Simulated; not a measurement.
**Convergence study of shifted k-point meshes for TiAl (P4mm, 2 atoms in the cell)**

```
CELL_PARAMETERS angstrom
      2.84415     0.00000     0.00000
      0.00000     2.84415     0.00000
      0.00000     0.00000     4.09035
ATOMIC_POSITIONS crystal
  Ti 0.00000 0.00000 0.01222
  Al 0.50000 0.50000 0.50000
```

Level of theory: PBE, PAW files (plane waves).

Base settings: basis.ecutwfc = 30.9 Ry; kpoints.mp_grid.grid = 12 12 8; hamiltonian.xc = pbe; hamiltonian.pseudopotentials = {kind: paw} (the program's default PAW files); scf.occupations.method = gaussian; scf.occupations.width = 0.0073 Ry.

In this ladder: kpoints.mp_grid.shift = 0.5 0.5 0.5.

Only quantities that move along the ladder and can be compared are tabulated.

The count of work is k-points × plane waves × bands × iterations; it is no time. Core times come from one kind of shared machine, to one figure; runs under 30 s give none.

The starting cell has typed, rounded lattice constants, without a prior relaxation at this level. Its lattice was rescaled by up to half a per cent. One atom was moved a little off its site on purpose. Spin polarisation is off. The program's pressure includes its estimate of the finite-basis (Pulay) stress.

Steps (kpoints.mp_grid.grid): 2 2 2; 3 3 2; 3 3 3; 4 4 3; 5 5 3; 5 5 4; 6 6 4; 7 7 5; 8 8 6; 9 9 6; 10 10 7; 11 11 8; 12 12 9; 13 13 10; 15 15 11; 17 17 12; 18 18 13; 20 20 14; 22 22 16; 25 25 17; 28 28 19; 31 31 21; 34 34 24; 38 38 26.

What is the coarsest kpoints.mp_grid.grid that holds the pressure within 0.1 GPa of the last step, with all finer ones?

7 7 5, at 0.012 of the last step's count of work; the step before is off by 0.21 GPa.

What is the coarsest kpoints.mp_grid.grid that holds the free energy within 1 meV/atom of the last step, with all finer ones?

13 13 10, at 0.057 of the last step's count of work; the step before is off by 1.3 meV/atom.

What is the coarsest kpoints.mp_grid.grid that holds the forces within 0.02 eV/Å of the last step, with all finer ones?

5 5 3, at 0.0049 of the last step's count of work; the step before is off by 0.025 eV/Å.

| kpoints.mp_grid.grid | free energy less the last step's (meV/atom) | pressure (GPa) | largest difference of a force vector from the last step's (eV/Å) | count of work / last | core time / last (rough) |
|---|---|---|---|---|---|
| 2 2 2 | 833.50 | 5.71 | 0.173 | 0.00035 | – |
| 3 3 2 | 137.77 | 0.40 | 0.007 | 0.0012 | – |
| 3 3 3 | 65.13 | -0.56 | 0.023 | 0.0024 | – |
| 4 4 3 | -13.95 | -2.29 | 0.025 | 0.0021 | – |
| 5 5 3 | -15.24 | -2.49 | 0.002 | 0.0049 | – |
| 5 5 4 | -16.91 | -2.36 | 0.004 | 0.0049 | – |
| 6 6 4 | -6.05 | -2.19 | 0.006 | 0.0043 | – |
| 7 7 5 | 2.09 | -1.96 | 0.001 | 0.012 | – |
| 8 8 6 | -2.45 | -1.94 | 0.004 | 0.011 | – |
| 9 9 6 | -0.93 | -2.02 | 0.006 | 0.018 | – |
| 10 10 7 | 0.04 | -2.02 | 0.002 | 0.024 | – |
| 11 11 8 | 2.45 | -1.97 | 0.013 | 0.034 | – |
| 12 12 9 | 1.25 | -1.97 | 0.007 | 0.043 | – |
| 13 13 10 | -0.18 | -1.97 | 0.000 | 0.057 | – |
| 15 15 11 | 0.43 | -1.97 | 0.005 | 0.087 | – |
| 17 17 12 | 0.02 | -1.98 | 0.000 | 0.11 | – |
| 18 18 13 | 0.03 | -1.97 | 0.001 | 0.13 | – |
| 20 20 14 | 0.29 | -1.96 | 0.003 | 0.16 | – |
| 22 22 16 | -0.09 | -1.98 | 0.001 | 0.21 | – |
| 25 25 17 | 0.01 | -1.97 | 0.000 | 0.33 | 0.5 |
| 28 28 19 | 0.07 | -1.97 | 0.000 | 0.43 | 0.4 |
| 31 31 21 | -0.06 | -1.98 | 0.001 | 0.61 | 0.9 |
| 34 34 24 | -0.02 | -1.97 | 0.000 | 0.74 | 1.0 |
| 38 38 26 | 0.00 | -1.97 | 0.000 | 1.0 | 1 |

Keys are those of the program.
